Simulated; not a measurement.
Starting geometry of a relaxation of a model of amorphous Al5Cr5Ta5Ti5Zr5N25, as a machine-learned potential (CHGNet) left it. It is a model cell: composition and starting density were chosen by hand, and all elements were melted together.

```xyz
50
Lattice="8.1127 0.0000 0.0000 0.0000 8.1127 0.0000 0.0000 0.0000 8.1127" Properties=species:S:1:pos:R:3 pbc="T T T"
Al     2.4329     7.5508     1.1253
Al     0.0636     5.9839     4.0172
Al     6.7156     0.7408     5.0738
Al     7.7847     6.4955     1.2361
Al     3.5974     4.2831     5.6412
Cr     6.0173     5.8288     6.0543
Cr     0.6643     3.1401     7.8859
Cr     0.2071     3.0942     2.2357
Cr     7.5411     1.2132     0.2867
Cr     0.1825     5.5639     6.7021
Ta     2.8453     2.4815     1.0884
Ta     3.5702     7.0466     5.4340
Ta     5.6020     1.7092     1.7329
Ta     5.2811     4.4917     0.7192
Ta     5.1232     7.0398     2.8380
Ti     3.6941     1.7690     3.8235
Ti     5.0538     7.1850     8.0891
Ti     6.2885     3.1277     6.7816
Ti     2.5403     5.1657     7.9536
Ti     3.7402     1.6340     6.5634
Zr     1.1596     0.1318     6.6846
Zr     0.9211     3.1503     5.1502
Zr     2.6931     4.9303     2.9389
Zr     0.9890     0.6873     3.2264
Zr     5.9678     3.9161     3.7627
N      7.6873     7.2169     5.3545
N      1.2287     1.0505     0.9220
N      1.9023     2.7030     3.2528
N      7.2821     4.4907     5.3794
N      4.3113     5.4231     6.9531
N      6.5106     7.9970     1.3662
N      3.3317     7.9634     7.3940
N      1.1394     6.5875     8.0738
N      4.7727     2.8352     5.2836
N      4.6655     2.5557     8.0987
N      7.0015     3.1010     0.7717
N      5.0239     0.1600     4.5474
N      2.3598     3.1832     6.8695
N      2.3577     0.6560     4.9802
N      1.5498     4.1253     1.2314
N      6.7029     5.7825     7.8929
N      4.3552     3.3848     2.4137
N      4.5529     5.5741     4.2934
N      3.8656     6.1023     1.4064
N      1.9206     5.2560     5.0428
N      3.6859     0.6319     2.0532
N      7.7522     1.7389     6.4933
N      7.2525     1.9225     3.5778
N      6.7568     5.5931     2.5859
N      1.2002     6.7558     2.6272
```

Computed with PBE, scalar-relativistic without spin-orbit coupling (plane waves to 420 eV, PAW). Sampling: one k-point at (1/4, 1/4, 1/4); Fermi-Dirac width 0.1 eV; no spin polarisation, though the count of electrons is odd. One k-point is coarse where levels lie close to the Fermi energy, as here: forces can move by some tenths of an eV/Å on a denser mesh. The cell may change its volume, not its shape.

Bonds are counted up to Al-Al 2.66 Å, Al-Cr 2.86 Å, Al-Ta 2.89 Å, Al-Ti 2.89 Å, Al-Zr 3.04 Å, Al-N 2.30 Å, Cr-Cr 3.06 Å, Cr-Ta 3.09 Å, Cr-Ti 3.09 Å, Cr-Zr 3.23 Å, Cr-N 2.52 Å, Ta-Ta 3.12 Å, Ta-Ti 3.12 Å, Ta-Zr 3.27 Å, Ta-N 2.65 Å, Ti-Ti 3.12 Å, Ti-Zr 3.27 Å, Ti-N 2.54 Å, Zr-Zr 3.41 Å, Zr-N 2.71 Å, N-N 1.70 Å. Two cations that share two anions don't count as bonded, nor two that share one unless they lie closer than Al-Al 2.59 Å, Al-Cr 2.78 Å, Al-Ta 2.81 Å, Al-Ti 2.81 Å, Al-Zr 2.95 Å, Cr-Cr 2.97 Å, Cr-Ta 3.01 Å, Cr-Ti 3.01 Å, Cr-Zr 3.15 Å, Ta-Ta 3.04 Å, Ta-Ti 3.04 Å, Ta-Zr 3.18 Å, Ti-Ti 3.04 Å, Ti-Zr 3.18 Å, Zr-Zr 3.32 Å.

### Question
What does the relaxation do?

### Answer
The energy falls by 38 meV/atom in 29 steps, and the largest force component goes from 1.41 to 0.011 eV/Å. The run converged. The volume changes by -0.6 %, to 530.5 Å³ (the energy change holds a step of up to some meV/atom where a fresh plane-wave basis is taken at the new cell). Stress components of up to 3.9 GPa stay. Mean coordination at one set of cut-offs (metal atoms count anions alone where O, N, F or Cl are present): Al 5.00 to 4.60, Cr 4.60 to 5.20, Ta 6.40 to 6.20, Ti 5.20 to 5.40, Zr 6.00 to 5.80, N 5.44 to 5.44.

### Question
Which 6 atoms move most, and how (Å, apart from the cell's own change and a common shift)?

### Answer

```json
[
 {"atom": "Cr9", "dx": "-0.49", "dy": "0.17", "dz": "-0.20"},
 {"atom": "Cr6", "dx": "-0.06", "dy": "0.44", "dz": "-0.24"},
 {"atom": "N37", "dx": "0.05", "dy": "-0.21", "dz": "0.46"},
 {"atom": "Ti18", "dx": "0.11", "dy": "0.49", "dz": "0.00"},
 {"atom": "Cr8", "dx": "0.17", "dy": "-0.34", "dz": "-0.11"},
 {"atom": "N35", "dx": "0.31", "dy": "-0.21", "dz": "0.04"}
]
```
